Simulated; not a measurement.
Consider a 72-atom cell of (Al,Y)N started in the wurtzite structure, site fractions Al 0.944, Y 0.056, short-range order -0.06 in the first shell of the mixed sites (0 is random, a negative value favours unlike neighbours), space group Cm at the end. Its start:

```
CELL_PARAMETERS angstrom
      9.50343    -0.00060    -0.00091
     -4.75224     8.23112     0.00000
     -0.00097    -0.00056    10.11213
ATOMIC_POSITIONS crystal
  Al 0.11293 0.22811 0.99768
  Al 0.11024 0.22466 0.49896
  Al 0.11293 0.55149 0.99768
  Al 0.11024 0.55224 0.49896
  Y  0.11438 0.89052 0.99590
  Al 0.11080 0.88873 0.50094
  Al 0.44369 0.23274 0.99358
  Al 0.44628 0.22467 0.50619
  Al 0.44435 0.55551 0.99631
  Al 0.44322 0.55494 0.49839
  Al 0.44369 0.87761 0.99358
  Al 0.44628 0.88828 0.50619
  Al 0.78571 0.22619 0.99297
  Al 0.77976 0.22321 0.50634
  Al 0.77234 0.55260 0.99786
  Al 0.77646 0.55345 0.49857
  Al 0.77234 0.88641 0.99786
  Al 0.77646 0.88968 0.49858
  Al 0.21952 0.11607 0.25732
  Al 0.22375 0.11798 0.74269
  Al 0.22282 0.44474 0.24623
  Al 0.22173 0.44420 0.74849
  Al 0.21952 0.77012 0.25732
  Al 0.22375 0.77243 0.74269
  Y  0.55581 0.11124 0.24127
  Al 0.55574 0.11120 0.75203
  Al 0.55264 0.44882 0.24823
  Al 0.55650 0.44655 0.74837
  Al 0.55264 0.77048 0.24823
  Al 0.55650 0.77662 0.74837
  Al 0.89511 0.11327 0.24755
  Al 0.88963 0.11017 0.74840
  Al 0.89511 0.44850 0.24755
  Al 0.88963 0.44613 0.74840
  Al 0.88657 0.77662 0.25685
  Al 0.88144 0.77405 0.74416
  N  0.11204 0.22279 0.18872
  N  0.10898 0.22433 0.68585
  N  0.11204 0.55592 0.18872
  N  0.10898 0.55131 0.68585
  N  0.11201 0.88934 0.21820
  N  0.11036 0.88851 0.69442
  N  0.42779 0.23690 0.18089
  N  0.44747 0.22475 0.69303
  N  0.44339 0.55503 0.18625
  N  0.44356 0.55511 0.68712
  N  0.42779 0.85756 0.18089
  N  0.44747 0.88939 0.69303
  N  0.80948 0.23807 0.17839
  N  0.77901 0.22284 0.69569
  N  0.77751 0.55625 0.19028
  N  0.77652 0.55306 0.68615
  N  0.77751 0.88793 0.19028
  N  0.77652 0.89013 0.68615
  N  0.22353 0.11412 0.44776
  N  0.23361 0.14024 0.92621
  N  0.22236 0.44451 0.43621
  N  0.22298 0.44483 0.93734
  N  0.22353 0.77608 0.44776
  N  0.23361 0.76004 0.92621
  N  0.55687 0.11177 0.46203
  N  0.55516 0.11091 0.94730
  N  0.55483 0.44442 0.43892
  N  0.55705 0.44839 0.93572
  N  0.55483 0.77708 0.43892
  N  0.55705 0.77532 0.93572
  N  0.88845 0.11178 0.43890
  N  0.89020 0.10914 0.93695
  N  0.88845 0.44333 0.43890
  N  0.89020 0.44772 0.93695
  N  0.88641 0.77654 0.44534
  N  0.86194 0.76430 0.93026
```

Level of theory: PBE (plane waves to 420 eV, PAW). No spin–orbit coupling; PBE gaps are too small against experiment. Its k-point mesh 2×2×2, Fermi–Dirac width 0.01 eV.

Problem. Predict the alloy's volume, bond lengths and gap.

Solution. 
| Quantity | Result |
|---|---|
| volume per atom | 11.01 Å³ |
| Al–N bonds | 1.914 Å on average, from 1.862 to 1.993 (136) |
| N–Y distances | 2.349 Å on average, from 2.165 to 3.043 (10: four bonds per Y, and a fifth, non-bonded N about 3 Å away along c that raises the average) |
| PBE gap over the mesh and listed points off it | 3.70 eV |
